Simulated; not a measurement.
Consider Au in the fcc (Cu type) structure (space group Fm-3m, No. 225; a = 4.0830 Å; relaxed with 0.1 eV smearing). Axes: x, y, z lie along the cube axes.

Calculations: unnamed code, PBEsol, PAW, cutoff 420 eV, without spin-orbit coupling.

One change was made to it. Results:

```tsv
quantity	base	after
energy relative to the base (free energy F)	0 meV/atom	+105 meV/atom
pressure	0.0 GPa	-14.3 GPa
```

**Question.** Which of these changes matches the shifts?
(A) biaxial strain +1.97 %, plane normal [111]
(B) tensor shear ε_yz = +0.98 %
(C) isotropic strain +3.89 %
(D) uniaxial strain ε_yy = −2.44 %

**Answer.** C, isotropic strain +3.89 %. For comparison, the energy relative to the base in the other runs: biaxial strain +1.97 %, plane normal [111] (cell relaxed along the normal) gives +6.2 meV/atom; tensor shear ε_yz = +0.98 % gives +0.8 meV/atom; uniaxial strain ε_yy = −2.44 % (other cell strains held at zero) gives +6.5 meV/atom.

No phonon test of stability was made.
